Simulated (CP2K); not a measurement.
**Convergence study of the k-point mesh for CdSe (P3m1, 4 atoms in the cell)**

```xyz
4
Lattice="4.2871 0.0000 0.0000 -2.1436 3.7127 0.0000 0.0000 0.0000 6.9890" Properties=species:S:1:pos:R:3 pbc="T T T"
Cd     2.1436     1.2376     3.5445
Cd     0.0000     2.4752     0.0000
Se     2.1436     1.2376     6.1223
Se     0.0000     2.4752     2.6279
```

Computed with PBEsol, GPW, DZVP-MOLOPT-SR-GTH basis, GTH-PBE potentials (GTH_POTENTIALS) run with CP2K.

Base settings: CUTOFF = 500 Ry; REL_CUTOFF = 40 Ry; SMEAR/METHOD = FERMI_DIRAC; ELECTRONIC_TEMPERATURE = 580.23 K; KPOINTS/SCHEME = MONKHORST-PACK 3 3 2; GAMMA_CENTERED = T; XC_FUNCTIONAL = PBE:PBESOL; Cd/BASIS_SET = DZVP-MOLOPT-SR-GTH-q12; Cd/POTENTIAL = GTH-PBE-q12; Se/BASIS_SET = DZVP-MOLOPT-SR-GTH-q6.

Moved along: GAMMA_CENTERED.

The second cell is the first with its lattice scaled by 0.98.

Only quantities that move along the ladder and can be compared are tabulated.

The starting cell has typed, rounded lattice constants, without a prior relaxation at this level. Its lattice was rescaled by up to half a per cent. One atom was moved a little off its site on purpose. Values carry the incompleteness of an atom-centred basis. The potentials were made for another functional than the one used.

| KPOINTS/SCHEME | free energy less the last step's (meV/atom) | energy of the compressed cell less the first (meV/atom) | pressure (GPa) | largest difference of a force vector from the last step's (eV/Å) | gap on the mesh (eV) |
|---|---|---|---|---|---|
| MONKHORST-PACK 2 2 1 | 273.06 | 55.59 | 3.42 | 0.184 | 0.429 |
| MONKHORST-PACK 3 3 2 | 59.71 | 46.44 | 2.56 | 0.060 | 0.489 |
| MONKHORST-PACK 4 4 2 | 15.27 | 42.47 | 2.20 | 0.020 | 0.508 |
| MONKHORST-PACK 4 4 3 | 14.90 | 42.94 | 2.24 | 0.016 | 0.507 |
| MONKHORST-PACK 5 5 3 | 4.99 | 41.91 | 2.15 | 0.005 | 0.513 |
| MONKHORST-PACK 6 6 3 | 2.24 | 41.64 | 2.13 | 0.002 | 0.515 |
| MONKHORST-PACK 6 6 4 | 1.52 | 41.61 | 2.13 | 0.002 | 0.515 |
| MONKHORST-PACK 7 7 4 | 0.68 | 41.54 | 2.12 | 0.001 | 0.516 |
| MONKHORST-PACK 9 9 5 | 0.17 | 41.53 | 2.12 | 0.000 | 0.517 |
| MONKHORST-PACK 12 12 6 | 0.04 | 41.54 | 2.12 | 0.000 | 0.517 |
| MONKHORST-PACK 13 13 7 | 0.02 | 41.54 | 2.12 | 0.000 | 0.517 |
| MONKHORST-PACK 16 16 9 | 0.00 | 41.54 | 2.12 | 0.000 | 0.517 |

Coarsest KPOINTS/SCHEME that holds the energy of the compressed cell less the first within 0.5 meV/atom of the last step, with all finer ones: MONKHORST-PACK 5 5 3; the step before is off by 1.4 meV/atom.

Coarsest KPOINTS/SCHEME that holds the pressure within 0.5 GPa of the last step, with all finer ones: MONKHORST-PACK 3 3 2; the step before is off by 1.3 GPa.

The energy difference between the two cells stays within 1 meV/atom of the last step's from MONKHORST-PACK 5 5 3 on, the total only from MONKHORST-PACK 7 7 4 on: much of the error is common to both cells and cancels.

Two neighbours can agree and both be off: MONKHORST-PACK 4 4 2 and MONKHORST-PACK 4 4 3 differ by 0.37 meV/atom in the free energy, yet lie about 15 meV/atom from the last step.
